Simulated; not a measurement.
System: Al-vacancy pair (Al on one host Ti site, one O site vacant) in tetragonal SrTiO3 (charge state +1). The step: a nearby O atom hops onto the vacant site (Al-vacancy distance between ideal sites 1.97 → 4.41 Å); the atom moves 2.45 Å along (-0.23, 0.23, -0.21) of the unit cell; the moving atom starts with neighbours Ti at 1.93, Ti at 2.05 Å and ends with Al at 2.05; Ti at 1.94 Å. DFT values are from the program (plane-wave PAW, 420 eV unless said) in a cell of 80 host sites, spin-restricted, static, with no finite-size correction. The charge state is imposed; whether it is stable for some Fermi level was not computed. Forms of the defect that were not tried may lie lower. For the PBE band: the saddle point's order was not checked.

```json
[
 {"Level": "CHGNet universal potential (has no charge state), its own band", "Forward barrier (eV)": "0.52", "Cost of the band or of the saddle's single point": "-"},
 {"Level": "PBE, one k-point at (0.250, 0.250, 0.250), band relaxed", "Forward barrier (eV)": "0.54", "Cost of the band or of the saddle's single point": "about 2.6 core-hours (a rough figure)"},
 {"Level": "PBE, a 2×2×2 k-point mesh shifted by half a step, same geometries", "Forward barrier (eV)": "0.53", "Cost of the band or of the saddle's single point": "around 5 core-minutes (rough)"},
 {"Level": "r2SCAN at 500 eV, one k-point at (0.250, 0.250, 0.250), same geometries", "Forward barrier (eV)": "…", "Cost of the band or of the saddle's single point": "around 2.8 core-minutes (rough)"}
]
```

Q: What belongs in the gaps?

A: 
- r2SCAN at 500 eV, one k-point at (0.250, 0.250, 0.250), same geometries, Forward barrier (eV): 0.59

The program is a code for electronic structure.
